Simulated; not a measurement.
Starting structure for the (0001) surface of beta Si3N4 in its 1x1 cell (cut with top plane 4 N + 3 Si, bottom plane 4 N + 3 Si), outermost plane spacing 1.46 Å in the ideal cut.

```xyz
63
Lattice="7.6637 0.0000 0.0000 -3.8319 6.6370 0.0000 0.0000 0.0000 28.0000" Properties=species:S:1:pos:R:3 pbc="T T T"
N     -2.4493     4.6514     8.1468
N      1.0283     2.1902     8.1468
N      1.4210     6.4324     8.1468
N      3.8319     2.2123     8.1468
Si     2.4417     1.1615     8.1468
Si     3.6169     3.9417     8.1468
Si     5.4370     1.5338     8.1468
N      0.0000     4.4246     9.6101
N      2.4109     0.2046     9.6101
N      2.8036     4.4468     9.6101
N      6.2811     1.9856     9.6101
Si    -1.6052     5.1031     9.6101
Si     0.2150     2.6953     9.6101
Si     1.3902     5.4755     9.6101
N     -2.4493     4.6514    11.0734
N      1.0283     2.1902    11.0734
N      1.4210     6.4324    11.0734
N      3.8319     2.2123    11.0734
Si     2.4417     1.1615    11.0734
Si     3.6169     3.9417    11.0734
Si     5.4370     1.5338    11.0734
N      0.0000     4.4246    12.5367
N      2.4109     0.2046    12.5367
N      2.8036     4.4468    12.5367
N      6.2811     1.9856    12.5367
Si    -1.6052     5.1031    12.5367
Si     0.2150     2.6953    12.5367
Si     1.3902     5.4755    12.5367
N     -2.4493     4.6514    14.0000
N      1.0283     2.1902    14.0000
N      1.4210     6.4324    14.0000
N      3.8319     2.2123    14.0000
Si     2.4417     1.1615    14.0000
Si     3.6169     3.9417    14.0000
Si     5.4370     1.5338    14.0000
N      0.0000     4.4246    15.4633
N      2.4109     0.2046    15.4633
N      2.8036     4.4468    15.4633
N      6.2811     1.9856    15.4633
Si    -1.6052     5.1031    15.4633
Si     0.2150     2.6953    15.4633
Si     1.3902     5.4755    15.4633
N     -2.4493     4.6514    16.9266
N      1.0283     2.1902    16.9266
N      1.4210     6.4324    16.9266
N      3.8319     2.2123    16.9266
Si     2.4417     1.1615    16.9266
Si     3.6169     3.9417    16.9266
Si     5.4370     1.5338    16.9266
N      0.0000     4.4246    18.3899
N      2.4109     0.2046    18.3899
N      2.8036     4.4468    18.3899
N      6.2811     1.9856    18.3899
Si    -1.6052     5.1031    18.3899
Si     0.2150     2.6953    18.3899
Si     1.3902     5.4755    18.3899
N     -2.4493     4.6514    19.8532
N      1.0283     2.1902    19.8532
N      1.4210     6.4324    19.8532
N      3.8319     2.2123    19.8532
Si     2.4417     1.1615    19.8532
Si     3.6169     3.9417    19.8532
Si     5.4370     1.5338    19.8532
```

Method: PBE (plane waves to 420 eV, PAW).

Set-up: 63 atoms, N36Si27, 11.7 Å thick at the start; mesh 4x4x1; 0.025 eV smearing; dipole correction on; all atoms relaxed; start symmetry kept, larger cells not searched; no spin, no spin-orbit, no U.

### Question
Which atoms move most when this structure relaxes, how far, and what energy is gained?

### Answer
the energy falls by 4.67 eV. Moves over a fifth of the largest (Å, atoms counted from 1):

```csv
atom,Δx,Δy,Δz
Si5,-0.09,0.24,0.22
Si6,0.25,-0.04,0.22
Si7,-0.16,-0.20,0.22
Si61,-0.09,0.24,-0.22
Si62,0.25,-0.04,-0.22
Si63,-0.16,-0.20,-0.22
N4,0.00,0.00,-0.27
N60,0.00,0.00,0.27
Si12,0.01,0.02,-0.09
Si13,-0.03,0.00,-0.09
Si14,0.01,-0.02,-0.09
Si54,0.01,0.02,0.09
Si55,-0.03,0.00,0.09
Si56,0.01,-0.02,0.09
N9,0.08,0.03,0.01
N10,-0.01,-0.08,0.01
N11,-0.07,0.05,0.01
N51,0.08,0.03,-0.01
N52,-0.01,-0.08,-0.01
N53,-0.07,0.05,-0.01
```

Path of the relaxation:

```json
[
 {"step": "1", "E − E_final (eV)": "4.672", "largest force component (eV/Å)": "3.030"},
 {"step": "2", "E − E_final (eV)": "1.902", "largest force component (eV/Å)": "2.194"},
 {"step": "3", "E − E_final (eV)": "0.292", "largest force component (eV/Å)": "1.167"},
 {"step": "5", "E − E_final (eV)": "0.014", "largest force component (eV/Å)": "0.097"},
 {"step": "6", "E − E_final (eV)": "0.003", "largest force component (eV/Å)": "0.071"},
 {"step": "7", "E − E_final (eV)": "0.000", "largest force component (eV/Å)": "0.012"}
]
```
